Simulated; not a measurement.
The (100) surface of Ti3AlC in its 1x1 cell (cut with top plane C + 2 Ti, bottom plane C + 2 Ti)

These are PBE (plane waves to 420 eV, PAW) values and carry that method's errors.

Model: 13-atom slab, C3Al2Ti8, 8.4 Å thick at the start (thin: gaps and levels are the slab's own), 8x8x1 mesh, Fermi-Dirac 0.1 eV, dipole correction, all atoms relaxed; start symmetry kept, larger cells not searched; no spin, no spin-orbit, no U.

```
Property                                               Value
-----------------------------  -----------------------------
work function of the top face                        4.26 eV
energy released by relaxation                        0.55 eV
cost                           around 3 core-minutes (rough)
```
